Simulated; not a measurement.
Band offset of Si/AlP (110) on Si by the potential line-up, from a (110) superlattice of 7 layers of Si and 7 of AlP (both in the zinc blende type), in-plane lattice that of Si strained by +2 %; the cell holds Si14Al7P7. Offsets are the edge of AlP less that of Si.

Levels used, each named beside its values: PBE (plane waves to 420 eV, PAW); HSE06 (plane waves to 420 eV, PAW). Geometries and values that name no level are of the first. No spin–orbit coupling; PBE gaps are too small against experiment. Its k-point mesh 6×4×1, Fermi–Dirac width 0.01 eV. HSE06 ran on meshes of its own (4×3×1, 5×4×5); its edges and gaps are taken over the mesh and over extra points off it, mostly where PBE has its edges.

| quantity (eV) | Si | AlP |
|---|---|---|
| valence edge over the bulk's mean potential (HSE06) | 4.207 | 2.154 |
| conduction edge over the same (HSE06) | 5.232 | 4.390 |

In the superlattice the mean electrostatic potential energy in AlP lies +0.950 eV against that in Si (PBE).

Q: Work out the offsets and the type of alignment.

A: Valence: 2.154 − (4.207) + (+0.950) = -1.10 eV. Conduction: 4.390 − (5.232) + (+0.950) = +0.11 eV. The junction is type I (straddling).
